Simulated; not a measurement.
Amorphous cells of Al, O (some with H): the gap between the highest filled and lowest empty level at the zone centre, by PBE and by a single point of HSE06 on the same geometry (PBE, scalar-relativistic without spin-orbit coupling (plane waves to 420 eV, PAW); exact exchange cut at the cells' faces). The networks come from melt-quench runs on the CHGNet potential at compositions and starting densities chosen by hand, with anions pushed apart in the CHGNet dynamics, and DFT then relaxed them. The cells are small and were quenched far faster than real films, so single cells scatter. Defect or tail levels can set these gaps. The rows are the first to finish with both values and no moments.

```csv
cell,PBE gap x (eV),HSE06 gap y (eV)
"A (Al40O60, 3.07 g/cm3)",3.13,4.78
"B (Al32O48, 3.00 g/cm3)",3.28,4.97
"C (Al32O48, 2.95 g/cm3)",3.41,5.09
"D (Al28O45H6, 2.94 g/cm3)",3.44,5.13
"E (Al24O36, 3.11 g/cm3)",3.44,5.16
"F (Al45O72H9, 3.27 g/cm3)",3.57,withheld
"G (Al24O36, 3.37 g/cm3)",3.72,5.47
"H (Al36O54, 3.30 g/cm3)",3.92,5.68
```

Fit a straight line through the 7 full rows and predict the withheld value for F (Al45O72H9, 3.27 g/cm3).

Means: x = 3.477, y = 5.183. Slope = Σ(Δx Δy) / Σ(Δx²) = 0.4808 / 0.4217 = 1.14; the r.m.s. residual is 0.013. Prediction: 5.183 + 1.14 × (3.57 − 3.477) = 5.29. The run gave 5.31, 0.02 above the line.
